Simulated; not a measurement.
## CoAl (1 1 0) on alpha cristobalite (1 0 0) (film strained to the substrate, started from cuts of the bulks and a machine-learned relaxation; slabs Si10O22 and Al15Co15, which can lie off the formulas)

A periodic stack without vacuum, CoAl (1 1 0) on alpha cristobalite (1 0 0) (film strained to the substrate, started from cuts of the bulks and a machine-learned relaxation; slabs Si10O22 and Al15Co15, which can lie off the formulas): substrate slab Si10O22, film Al15Co15, surface cells [[0, 1], [-1, 0]] and [[-2, 1], [-1, -1]], film strained by +1.6 and +2.9 %, outermost planes O/O and AlCo/AlCo as cut, which need not be the usual terminations and can put a slab off its formula.

The start was prepared with a machine-learned potential, and the result is one local minimum, with the in-plane cell held and forces under 0.04 eV/Å; the film can end far from its bulk form.

These are PBE (plane waves to 420 eV, PAW) values and carry that method's errors. No spin–orbit coupling; the runs are not spin-polarised; PBE gaps are too small against experiment. Its k-point mesh 4×5×1, Fermi–Dirac width 0.05 eV.

* **interface area**: 36.1 Å²
* **period**: 24.11 Å
* **heights between the nearest atoms of the two slabs at the two interfaces**: 1.39 and 1.28 Å
* **Co–O contacts across the interfaces within 1.22 times the sum of covalent radii**: 5, mean 2.17 Å
* **Al–O contacts across the interfaces within 1.22 times the sum of covalent radii**: 4, mean 1.86 Å

```
CELL_PARAMETERS angstrom
      7.09751     0.00032    -0.13622
      0.00020     5.08300     0.02281
     -1.07538    -1.15732    24.13139
ATOMIC_POSITIONS crystal
  Si 0.67524 0.82438 0.09568
  Si 0.42772 0.32996 0.09679
  O  0.72358 0.76738 0.03019
  O  0.50851 0.62638 0.11182
  O  0.34723 0.29850 0.03213
  O  0.60411 0.12585 0.10579
  O  0.86492 0.78219 0.13557
  O  0.25913 0.27035 0.13653
  Si 0.71973 0.87753 0.30470
  Si 0.19697 0.25808 0.19991
  Si 0.47424 0.37798 0.30462
  Si 0.95013 0.75936 0.19939
  O  0.78837 0.82558 0.24230
  O  0.54293 0.68290 0.31331
  O  0.37678 0.33124 0.24240
  O  0.65485 0.18303 0.31226
  O  0.12747 0.96137 0.21090
  O  0.88878 0.82624 0.35095
  O  0.02340 0.46092 0.20903
  O  0.32413 0.32089 0.35014
  Si 0.76977 0.92939 0.51855
  Si 0.24009 0.28595 0.41009
  Si 0.51816 0.42815 0.51741
  Si 0.99987 0.78621 0.41064
  O  0.87431 0.86063 0.46228
  O  0.58661 0.73443 0.51800
  O  0.39105 0.36692 0.46056
  O  0.70247 0.23601 0.51642
  O  0.18479 0.97755 0.41501
  O  0.90688 0.89546 0.57474
  O  0.05715 0.47711 0.41418
  O  0.40420 0.38440 0.57331
  Al 0.08131 0.82973 0.63317
  Al 0.75437 0.50703 0.64471
  Al 0.42385 0.15895 0.63258
  Co 0.08052 0.34585 0.64792
  Co 0.75885 0.02172 0.64481
  Co 0.40648 0.67148 0.64144
  Al 0.94242 0.17845 0.72476
  Al 0.60556 0.84525 0.72150
  Al 0.27660 0.51218 0.72297
  Co 0.94506 0.68383 0.72418
  Co 0.60491 0.33904 0.72273
  Co 0.27480 0.00999 0.72060
  Al 0.79225 0.52806 0.80514
  Al 0.45801 0.19472 0.80510
  Al 0.12702 0.86412 0.80592
  Co 0.79305 0.02807 0.80560
  Co 0.45961 0.69400 0.80476
  Co 0.12664 0.36273 0.80615
  Al 0.64508 0.87940 0.88598
  Al 0.31035 0.54825 0.88807
  Al 0.97808 0.21330 0.88986
  Co 0.64651 0.38038 0.88838
  Co 0.31068 0.04760 0.88767
  Co 0.97424 0.70736 0.88888
  Al 0.48875 0.24467 0.97083
  Al 0.15465 0.90778 0.97029
  Al 0.83332 0.54772 0.97711
  Co 0.49332 0.76166 0.96404
  Co 0.15925 0.42765 0.96963
  Co 0.80902 0.06626 0.96735
```
